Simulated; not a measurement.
zinc blende GaAs, (001) cell, strained to GaP (held in plane at the lattice of GaP): strain -4.16 and -4.16 % in plane, +3.37 % along the normal after relaxing.

```yaml
crystal:
  lattice:
    - [3.89389, 0.00000, 0.00000]
    - [0.00000, 3.89389, 0.00000]
    - [0.00000, 0.00000, 5.93928]
  atoms:
    - { symbol: Ga, position: [0.00000, 0.00000, 0.00000] }
    - { symbol: As, position: [0.50000, 0.00000, 0.25000] }
    - { symbol: Ga, position: [0.50000, 0.50000, 0.50000] }
    - { symbol: As, position: [0.00000, 0.50000, 0.75000] }
```

Values marked by level come from PBE (plane waves to 420 eV, PAW); r2SCAN (plane waves to 500 eV, PAW); PBE with spin-orbit coupling (plane waves to 420 eV, PAW); HSE06 (plane waves to 420 eV, PAW); HSE06 with spin-orbit coupling (plane waves to 420 eV, PAW). Geometries and values that name no level are of the first. Values not marked SOC have no spin–orbit coupling; PBE gaps are too small against experiment. Its k-point mesh 8×8×5, Fermi–Dirac width 0.01 eV. HSE06 ran on meshes of its own (5×5×4, 4×4×3); its edges and gaps are taken over the mesh and over extra points off it, mostly where PBE has its edges.

All levels ran on one geometry.

| level | mesh | gap (eV) | valence edge over the mean potential (eV) | conduction edge (eV) |
|---|---|---|---|---|
| PBE | 8×8×5 | 0.33 | 2.12 | 2.45 |
| r2SCAN | 8×8×5 | 0.82 | 1.88 | 2.70 |
| HSE06 | 5×5×4 | [?] | [?] | [?] |
| PBE+SOC | 8×8×5 | 0.22 | 2.23 | 2.45 |
| HSE06+SOC | 4×4×3 | [?] | [?] | [?] |

Problem. Fill in the missing entries.

Solution. 
- HSE06, gap (eV): 1.22
- HSE06, valence edge over the mean potential (eV): 1.72
- HSE06, conduction edge (eV): 2.94
- HSE06+SOC, gap (eV): 1.12
- HSE06+SOC, valence edge over the mean potential (eV): 1.84
- HSE06+SOC, conduction edge (eV): 2.96
